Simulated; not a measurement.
# OH on the 1x1 (111) surface of fcc Au (the real clean face reconstructs), one in a 2x2 cell, started at the site 'hollow Au-Au-Au over Au at depth 4.8 Å'

These are PBE (plane waves to 420 eV, PAW) values and carry that method's errors.

Slab: 18 atoms, 7.2 Å thick at the start under the adsorbate (thin: gaps and levels are the slab's own); k 6x6x1, smearing 0.1 eV, dipole-corrected; 8 atoms held, the rest relaxed; no symmetry held; spin-polarised, no spin-orbit, no U, no dispersion correction. The starting moment vanished. At the end it is bonded to 2 Au. In PBE it is, or lies within 0.03 eV of, the lowest of the starts that converged.

```json
{
 "adsorption energy against H2O(g) − ½ H2(g)": "1.28 eV",
 "work_function_of_the_top_face": "5.22 eV",
 "change_of_the_work_function": "0.094 eV",
 "change_of_the_step_from_the_bottom_to_the_top_vacuum_level_against_the_clean_slab": "0.052 eV",
 "energy_released_by_relaxation": "1.39 eV",
 "height of the binding atom over the mean of the host atoms within 0.3 Å of the top one": "1.780 Å",
 "magnetic_moment_of_the_cell": "0.00 μB",
 "nearest_host_atoms_of_the_binding_atom": "Au at 2.28 Å, Au at 2.28 Å, Au at 3.06 Å",
 "largest_move_of_a_host_atom": "0.19 Å",
 "note": "in the relaxation the adsorbate left its starting site by 0.9 Å",
 "cost": "about 2.5 core-hours (a rough figure)"
}
```

A negative adsorption energy means that the adsorbate is more stable on the surface than in its reference.
